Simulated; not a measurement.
The parent structure is LaAs in the CsCl type structure (space group Pm-3m, No. 221; a = 3.743 Å; a hypothetical phase, not in the database extracts checked; relaxed with 0.1 eV smearing). Axes: x, y, z lie along the cube axes.

All numbers come from r2SCAN (PAW; 500 eV plane waves; scalar-relativistic without spin-orbit coupling).

Strains are applied to the cell and any free atomic positions relax; under biaxial strain the out-of-plane vector relaxes too; under stress the whole cell relaxes.

One change was made to it. Results:

The energy rises by 5.4 meV/atom; the shortest interatomic distance grows by 1.54 pm, from 324.1 pm to 325.7 pm.

Q: Which change produced these results?
A. uniaxial stress, 3 GPa tension along x
B. biaxial strain +4.18 %, plane normal [110], relaxed out of plane
C. biaxial strain −3.65 %, plane normal [001], relaxed out of plane

A: A, uniaxial stress, 3 GPa tension along x. For comparison, the energy relative to the base in the other runs: biaxial strain −3.65 %, plane normal [001], relaxed out of plane gives +36 meV/atom; biaxial strain +4.18 %, plane normal [110], relaxed out of plane gives +0.2 meV/atom.

The tiny energy change at +4.18 % comes from a shear of the cube's (001) face that lowers the energy: the cell is still under 2.7 GPa of compression along one of the stretched in-plane directions. The cubic parent is thus unstable against this shear and is held cubic by symmetry, as the run under uniaxial stress is held tetragonal. Stability under load was not tested beyond the relaxation. All final runs are without spin polarisation.
